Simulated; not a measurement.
Starting geometry of a relaxation of a model of amorphous Zr$_{16}$O$_{32}$, as a machine-learned potential (CHGNet) left it. It is a model cell: composition and starting density were chosen by hand, and all elements were melted together.

```yaml
crystal:
  lattice:
    - [8.69164, 0.00000, 0.00000]
    - [0.00000, 8.69164, 0.00000]
    - [0.00000, 0.00000, 8.69164]
  atoms:
    - { symbol: Zr, position: [0.18727, 0.39482, 0.99639] }
    - { symbol: Zr, position: [0.79241, 0.51472, 0.12769] }
    - { symbol: Zr, position: [0.77978, 0.14911, 0.27577] }
    - { symbol: Zr, position: [0.26521, 0.01430, 0.76801] }
    - { symbol: Zr, position: [0.59408, 0.98049, 0.59381] }
    - { symbol: Zr, position: [0.96204, 0.21966, 0.65003] }
    - { symbol: Zr, position: [0.01590, 0.88029, 0.41628] }
    - { symbol: Zr, position: [0.32609, 0.62037, 0.64956] }
    - { symbol: Zr, position: [0.03379, 0.47021, 0.40034] }
    - { symbol: Zr, position: [0.61165, 0.79041, 0.92886] }
    - { symbol: Zr, position: [0.59796, 0.29974, 0.82226] }
    - { symbol: Zr, position: [0.07916, 0.83324, 0.06526] }
    - { symbol: Zr, position: [0.44147, 0.11754, 0.11933] }
    - { symbol: Zr, position: [0.39827, 0.70784, 0.22613] }
    - { symbol: Zr, position: [0.45365, 0.33637, 0.44242] }
    - { symbol: Zr, position: [0.93327, 0.64916, 0.75509] }
    - { symbol: O, position: [0.43103, 0.68590, 0.84731] }
    - { symbol: O, position: [0.74577, 0.15491, 0.69841] }
    - { symbol: O, position: [0.25396, 0.00086, 0.01012] }
    - { symbol: O, position: [0.21129, 0.85643, 0.28209] }
    - { symbol: O, position: [0.69907, 0.38446, 0.31093] }
    - { symbol: O, position: [0.79043, 0.96280, 0.44578] }
    - { symbol: O, position: [0.21967, 0.61925, 0.10059] }
    - { symbol: O, position: [0.53024, 0.89173, 0.14365] }
    - { symbol: O, position: [0.77282, 0.45024, 0.88788] }
    - { symbol: O, position: [0.39922, 0.29481, 0.94875] }
    - { symbol: O, position: [0.38576, 0.85639, 0.60245] }
    - { symbol: O, position: [0.90918, 0.45412, 0.60508] }
    - { symbol: O, position: [0.58056, 0.60986, 0.10255] }
    - { symbol: O, position: [0.14450, 0.53126, 0.81243] }
    - { symbol: O, position: [0.51855, 0.00136, 0.84543] }
    - { symbol: O, position: [0.08161, 0.68961, 0.54997] }
    - { symbol: O, position: [0.55356, 0.11668, 0.36379] }
    - { symbol: O, position: [0.00272, 0.38404, 0.14467] }
    - { symbol: O, position: [0.09364, 0.83917, 0.82664] }
    - { symbol: O, position: [0.43199, 0.16595, 0.62755] }
    - { symbol: O, position: [0.09907, 0.03071, 0.58156] }
    - { symbol: O, position: [0.11586, 0.21640, 0.82585] }
    - { symbol: O, position: [0.92713, 0.65632, 0.28529] }
    - { symbol: O, position: [0.22882, 0.41293, 0.51500] }
    - { symbol: O, position: [0.94788, 0.98497, 0.19131] }
    - { symbol: O, position: [0.66546, 0.18860, 0.06424] }
    - { symbol: O, position: [0.43503, 0.59427, 0.41840] }
    - { symbol: O, position: [0.32974, 0.29196, 0.23872] }
    - { symbol: O, position: [0.86574, 0.72000, 0.98628] }
    - { symbol: O, position: [0.73369, 0.79420, 0.71441] }
    - { symbol: O, position: [0.50793, 0.44912, 0.66315] }
    - { symbol: O, position: [0.96000, 0.23965, 0.41122] }
```

Calculation: PBE, scalar-relativistic without spin-orbit coupling (plane waves to 420 eV, PAW). Sampling: one k-point at (1/4, 1/4, 1/4); Fermi-Dirac width 0.02 eV; no spin polarisation. The cell may change its volume, not its shape.

Cut-offs for bonds: Zr-Zr 3.41 Å, Zr-O 2.72 Å, O-O 1.58 Å. Two cations that share two anions don't count as bonded, nor two that share one unless they lie closer than Zr-Zr 3.32 Å.

Question: What does the relaxation do?

Answer: The energy falls by 20 meV/atom in 15 steps, and the largest force component goes from 0.39 to 0.021 eV/Å. The calculation finished and met its thresholds. The volume changes by -6.8 %, to 612.2 Å³ (the energy change holds a step of up to some meV/atom where a fresh plane-wave basis is taken at the new cell). Stress components of up to 3.8 GPa stay. Mean coordination at one set of cut-offs (metal atoms count anions alone where O, N, F or Cl are present): Zr 6.31 to 6.62, O 3.16 to 3.31.

Question: Which 6 atoms move most, and how (Å, apart from the cell's own change and a common shift)?

Answer: 
```tsv
atom	dx	dy	dz
O17	-0.43	0.40	0.04
O38	-0.21	-0.28	0.46
Zr6	0.17	0.35	0.28
Zr7	0.21	0.37	0.18
O29	-0.21	-0.23	-0.32
O37	0.21	0.25	0.24
```
